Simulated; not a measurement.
```yaml
crystal:
  lattice:
    - [22.50000, 0.00000, 0.00000]
    - [0.00000, 22.50000, 0.00000]
    - [0.00000, 0.00000, 3.76479]
  atoms:
    - { symbol: Rh, position: [0.24862, 0.33313, 0.50000] }
    - { symbol: Rh, position: [0.24755, 0.41541, 0.00000] }
    - { symbol: Rh, position: [0.24794, 0.50000, 0.50000] }
    - { symbol: Rh, position: [0.24755, 0.58459, 0.00000] }
    - { symbol: Rh, position: [0.24862, 0.66687, 0.50000] }
    - { symbol: Rh, position: [0.33313, 0.24862, 0.50000] }
    - { symbol: Rh, position: [0.32834, 0.32834, 0.00000] }
    - { symbol: Rh, position: [0.33017, 0.41483, 0.50000] }
    - { symbol: Rh, position: [0.33043, 0.50000, 0.00000] }
    - { symbol: Rh, position: [0.33017, 0.58517, 0.50000] }
    - { symbol: Rh, position: [0.32834, 0.67166, 0.00000] }
    - { symbol: Rh, position: [0.33313, 0.75138, 0.50000] }
    - { symbol: Rh, position: [0.41541, 0.24755, 0.00000] }
    - { symbol: Rh, position: [0.41483, 0.33017, 0.50000] }
    - { symbol: Rh, position: [0.41541, 0.41541, 0.00000] }
    - { symbol: Rh, position: [0.41416, 0.50000, 0.50000] }
    - { symbol: Rh, position: [0.41541, 0.58459, 0.00000] }
    - { symbol: Rh, position: [0.41483, 0.66983, 0.50000] }
    - { symbol: Rh, position: [0.41541, 0.75245, 0.00000] }
    - { symbol: Rh, position: [0.50000, 0.24794, 0.50000] }
    - { symbol: Rh, position: [0.50000, 0.33043, 0.00000] }
    - { symbol: Rh, position: [0.50000, 0.41416, 0.50000] }
    - { symbol: Rh, position: [0.50000, 0.50000, 0.00000] }
    - { symbol: Rh, position: [0.50000, 0.58584, 0.50000] }
    - { symbol: Rh, position: [0.50000, 0.66957, 0.00000] }
    - { symbol: Rh, position: [0.50000, 0.75206, 0.50000] }
    - { symbol: Rh, position: [0.58459, 0.24755, 0.00000] }
    - { symbol: Rh, position: [0.58517, 0.33017, 0.50000] }
    - { symbol: Rh, position: [0.58459, 0.41541, 0.00000] }
    - { symbol: Rh, position: [0.58584, 0.50000, 0.50000] }
    - { symbol: Rh, position: [0.58459, 0.58459, 0.00000] }
    - { symbol: Rh, position: [0.58517, 0.66983, 0.50000] }
    - { symbol: Rh, position: [0.58459, 0.75245, 0.00000] }
    - { symbol: Rh, position: [0.66687, 0.24862, 0.50000] }
    - { symbol: Rh, position: [0.67166, 0.32834, 0.00000] }
    - { symbol: Rh, position: [0.66983, 0.41483, 0.50000] }
    - { symbol: Rh, position: [0.66957, 0.50000, 0.00000] }
    - { symbol: Rh, position: [0.66983, 0.58517, 0.50000] }
    - { symbol: Rh, position: [0.67166, 0.67166, 0.00000] }
    - { symbol: Rh, position: [0.66687, 0.75138, 0.50000] }
    - { symbol: Rh, position: [0.75138, 0.33313, 0.50000] }
    - { symbol: Rh, position: [0.75245, 0.41541, 0.00000] }
    - { symbol: Rh, position: [0.75206, 0.50000, 0.50000] }
    - { symbol: Rh, position: [0.75245, 0.58459, 0.00000] }
    - { symbol: Rh, position: [0.75138, 0.66687, 0.50000] }
```

Computed with PBE (plane waves to 420 eV, PAW). Mesh 1×1×16. No spin polarisation, so a magnetic state wasn't tested. One-dimensional cell, images about 11 Å apart. A model structure. Only distortions within the start's symmetry and period were free. Buckling under compression is shut out by symmetry and the short period.

Q: Say what this body is, and give its properties.

A: Bare Rh wire along [100], 45 atoms a period. An idealised model, cut from the bulk lattice.
largest distance between nuclei across the axis: 13.58 Å
energy over the bulk Rh: +621 meV/atom
PBE gap: none (under 0.01 eV)
work function (PBE): 4.68 eV
axial stiffness dF/dε: 381 nN
